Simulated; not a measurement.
## Cubic perovskite LaAlO3 (cubic high-temperature phase): smallest direct gap on the k points sampled by level of theory

No measured value is used here.

| level (code) | value (eV) | cell (Å³/atom) |
|---|---|---|
| LDA+SOC | 3.48 | 11.06 |
| PBE+SOC | 3.58 | 11.06 |
| revPBE | … | 11.28 |
| PBE-D3(BJ) | … | 10.85 |
| r²SCAN+rVV10 | 4.10 | 10.78 |
| dielectric-dependent PBE hybrid | … | 11.06 |
| HSE06+SOC | 4.94 | 11.06 |
| r²SCAN0 | 6.11 | 11.06 |
| Hartree–Fock | 13.22 | 11.06 |

**Question.** What belongs in the gaps?

**Answer.** 
- revPBE, value (eV): 3.66
- PBE-D3(BJ), value (eV): 3.64
- dielectric-dependent PBE hybrid, value (eV): 5.36

At these levels the smallest gap is indirect and lower: LDA+SOC 3.40, PBE+SOC 3.49, revPBE 3.51, PBE-D3(BJ) 3.54, r²SCAN+rVV10 3.99, dielectric-dependent PBE hybrid 5.19, HSE06+SOC 4.81, r²SCAN0 5.92, Hartree–Fock 13.02 eV. Computed values are for a static lattice. Levels without +SOC have no spin–orbit coupling; where heavier elements are present it shifts gaps, mostly down, and can invert bands.  revPBE, PBE-D3(BJ), r²SCAN+rVV10: the relaxation could not lower the start's symmetry, so the cell can be a saddle point above a distorted one. Values are at the measured cell; revPBE at the level's own relaxed cell; PBE-D3(BJ) at the level's own relaxed cell; r²SCAN+rVV10 at the level's own equilibrium cell. Cutoffs and k meshes differ between the levels. The program's density-functional and Hartree–Fock values are scalar-relativistic unless marked +SOC, with PAW data made under PBE.
